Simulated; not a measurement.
Consider a 16-atom cell of (Zn,Mg)(S,Se) started in the zinc blende structure, site fractions Zn 0.750, Mg 0.250, S 0.500, Se 0.500, short-range order -0.11 among the nearest cation sites and -0.17 among the nearest anion sites (0 is random, a negative value favours unlike neighbours), space group P1 at the end. Its start:

```xyz
16
Lattice="0.0003 5.6635 5.6626 5.6619 0.0004 5.6625 5.6621 5.6636 0.0002" Properties=species:S:1:pos:R:3 pbc="T T T"
Mg    -0.0011     0.1028    -0.0002
Zn     2.7379     2.8371     0.0081
Mg     2.7814     0.0474     2.8827
Zn     5.6946     2.7927     2.8814
Zn     0.0477     2.7887     2.7809
Zn     2.7864     5.7056     2.7842
Zn     2.8409     2.7474     5.6557
Zn     5.7468     5.6532     5.6645
S      1.4289     1.4792     1.4108
Se     4.2162     4.1960     1.4568
S      4.2490     1.4932     4.2369
S      7.0412     4.2068     4.2749
Se     1.4550     4.2044     4.2178
Se     4.2456     7.0788     4.2529
Se     4.2779     4.2182     7.0380
S      7.0731     7.0857     7.0808
```

The mixing enthalpy is taken against the end members in the zinc blende type (which need not be the stable form of MgS and MgSe), relaxed in the same cell and mesh.

Methods: PBE (plane waves to 420 eV, PAW); HSE06 (plane waves to 420 eV, PAW). Geometries and values that name no level are of the first. No spin–orbit coupling; PBE gaps are too small against experiment. Its k-point mesh 4×4×4, Fermi–Dirac width 0.01 eV. HSE06 ran on meshes of its own (3×3×3); its edges and gaps are taken over the mesh and over extra points off it, mostly where PBE has its edges.

Q: Predict the alloy's volume, bond lengths, mixing enthalpy and gap.

A: 
| Item | Value |
|---|---|
| volume per atom | 22.59 Å³ |
| Se–Zn bonds (within 1.22 times the sum of covalent radii) | 2.474 Å on average, from 2.455 to 2.498 (13) |
| S–Zn bonds (within 1.22 times the sum of covalent radii) | 2.388 Å on average, from 2.351 to 2.434 (11) |
| Mg–S bonds (within 1.22 times the sum of covalent radii) | 2.453 Å on average, from 2.436 to 2.478 (5) |
| Mg–Se bonds (within 1.22 times the sum of covalent radii) | 2.557 Å on average, from 2.550 to 2.567 (3) |
| mixing enthalpy per site of the first mixed sublattice | 27 meV |
| departure of the mean lattice parameter from Vegard's line | under 0.15 %, inside the noise of the relaxations |
| PBE gap over the mesh and listed points off it | 1.62 eV |
| HSE06 gap (3×3×3 mesh) | 2.71 eV |
